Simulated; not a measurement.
# Cu on the 1x1 (101) surface of anatase TiO2 (cut with top plane O), one in a 2x1 cell, started at the site 'over Ti at depth 1.4 Å'

Host crystal: anatase TiO2, with a band gap (PBE, scalar-relativistic without spin-orbit coupling).

Method: PBE (plane waves to 420 eV, PAW).

Slab: 37 atoms, 9.4 Å thick at the start under the adsorbate (thin: gaps and levels are the slab's own); k 3x4x1, smearing 0.01 eV, dipole-corrected; 14 atoms held, the rest relaxed; no symmetry held; spin-polarised, ending with about 0.4 μB a cell, a value that depends on the mesh; orders that need a larger cell were not tried, no spin-orbit, no U, no dispersion correction. The slab shows no gap over 0.04 eV on its mesh. At the end it is bonded to 2 O, with every Ti farther away. In PBE it is, or lies within 0.03 eV of, the lowest of the starts that converged.

```yaml
adsorption energy against an atom of fcc Cu: 1.74 eV
work_function_of_the_top_face: 3.73 eV
change_of_the_step_from_the_bottom_to_the_top_vacuum_level_against_the_clean_slab: -1.09 eV
energy_released_by_relaxation: 1.23 eV
height of the binding atom over the mean of the host atoms within 0.3 Å of the top one: 0.416 Å
nearest_host_atoms_of_the_binding_atom: O at 1.87 Å, O at 1.87 Å, O at 2.47 Å
largest_move_of_a_host_atom: 0.13 Å
note: in the relaxation the adsorbate left its starting site by 2.2 Å
cost: around 4 core-hours (rough)
```

A negative adsorption energy means that the adsorbate is more stable on the surface than in its reference.
